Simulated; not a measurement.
**A computed series for MgTe: response to strain**

Take MgTe in the zinc blende structure (space group F-43m, No. 216; a = 6.5094 Å) as the base. Axes: x, y, z lie along the cube axes.

Strains are applied to the cell and any free atomic positions relax.

Computed with an electronic-structure code, PBE, PAW, cutoff 420 eV, scalar-relativistic without spin-orbit coupling.

```csv
uniaxial strain ε_zz (%),band gap (eV)
0,2.33
0.5,2.30
1,2.28
1.5,2.25
2,?
2.5,2.20
3,2.17
```

### Question
Fit E_g = E₀ + Dε (ε in %) to the rows shown and predict the withheld row.

### Answer
Least squares on the printed values gives E₀ = 2.33 eV, D = -52.5 meV per % of strain (largest residual 0.00 eV); this predicts 2.22 eV, and the run gives 2.22 eV, in agreement.

With Te present, leaving out spin-orbit coupling can change the band edges. Whether these cells are dynamically stable was not tested.
